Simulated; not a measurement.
## I4/mmm Bi2TeO2, response to strain

Consider Bi₂TeO₂ (space group I4/mmm, No. 139; the known layered oxytelluride, usually written Bi₂O₂Te).

```yaml
crystal:
  lattice:
    - [-1.98336, 1.98336, 6.31457]
    - [1.98336, -1.98336, 6.31457]
    - [1.98336, 1.98336, -6.31457]
  atoms:
    - { symbol: Bi, position: [0.34757, 0.34757, 0.00000] }
    - { symbol: Bi, position: [0.65243, 0.65243, 0.00000] }
    - { symbol: O, position: [0.75000, 0.25000, 0.50000] }
    - { symbol: O, position: [0.25000, 0.75000, 0.50000] }
    - { symbol: Te, position: [0.00000, 0.00000, 0.00000] }
```

Cartesian axes are those of the cell as printed.

Strains are applied to the cell and any free atomic positions relax; under stress the whole cell relaxes.

Computed with PBEsol/PAW, no spin-orbit coupling.

Notes on the quantities. energy relative to the base: free energy F.

```csv
change,energy relative to the base,shortest interatomic distance,space group
base,0 meV/atom,2.335 Å,I4/mmm (No. 139)
isotropic strain +3.53 %,+50 meV/atom,2.381 Å,I4/mmm (No. 139)
uniaxial strain ε_xx = −3.99 %,?,?,Immm (No. 71)
"uniaxial stress, 0.5 GPa compression along z",+0.2 meV/atom,2.335 Å,I4/mmm (No. 139)
```

### Question
Complete the table.

### Answer

- uniaxial strain ε_xx = −3.99 %, energy relative to the base: +15 meV/atom
- uniaxial strain ε_xx = −3.99 %, shortest interatomic distance: 2.300 Å

Stability under load was not tested beyond the relaxation. The final runs are not spin-polarised.
